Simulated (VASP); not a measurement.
## Mg2Sn: transverse stress against strain

Mg2Sn (antifluorite, Fm-3m, 26.327 Å³/atom and stress up to 0.01 GPa in the relaxed cell, cube axes along x, y and z) under an equal strain ε along x and y, with z held. PBE in VASP (plane waves, PAW), 480 eV, 8×8×8 Γ-centred mesh, Methfessel-Paxton smearing 0.10 eV; ions are relaxed, or left where forces stay under 0.02 eV/Å, within the symmetry of each cell. Stress is positive for a compressed cell.

Here s stands for strain and y for stress zz.

```
strain (%)  stress zz (GPa)
----------  ---------------
-1.50                  0.82
-1.00                  0.53
-0.50                  0.26
0.00                   0.00
0.50                  -0.31
1.00                  -0.55
1.50                  -0.78
3.00                      ?
```

Problem. Fit y against s with a straight line, and predict the withheld value at s = 3.00.

Solution. Means: s 0, y -0.004. About the means, the sum of products is -3.7650 and the sum of squares of s is 7.0000; the slope is their ratio. Least squares gives y = -0.004 - 0.5379·s. Residuals (row less fit): 0.017, -0.004, -0.005, 0.004, -0.037, -0.008, 0.031; standard error 0.023 (degrees of freedom: 5). The slope gives the elastic constant 2C12 = 53.8 ± 0.9 GPa (± standard error of the fit, which holds the terms cut off). At the withheld row, y = -0.004 - 0.5379 × 3.0 = -1.618 GPa. The calculation gives -1.40 GPa, 0.218 GPa above the prediction (9.8 % of the range of y in the table). The row lies outside the fitted rows, so this is an extrapolation. From the scatter of the fitted rows alone, a prediction at this place has a standard error of 0.036 GPa, so the miss is 6.1 times that.

A polynomial of degree 2 through the 12 other runs of the series gives -1.40 there, so most of the miss is curvature that the fit leaves out. This level leaves no gap over 0.05 eV at strain -1.50, -1.00, -0.50, 0.00, 0.50, 1.00, 1.50, 3.00 %. Rows are the converged runs of the series near zero and its far end, less any whose ions stayed unrelaxed beside relaxed ones; series whose fitted rows scatter by over a few per cent of the range, as at a crossing or softening among them, aren't shown in this form. Most that stay on the fit to the last digits aren't either.
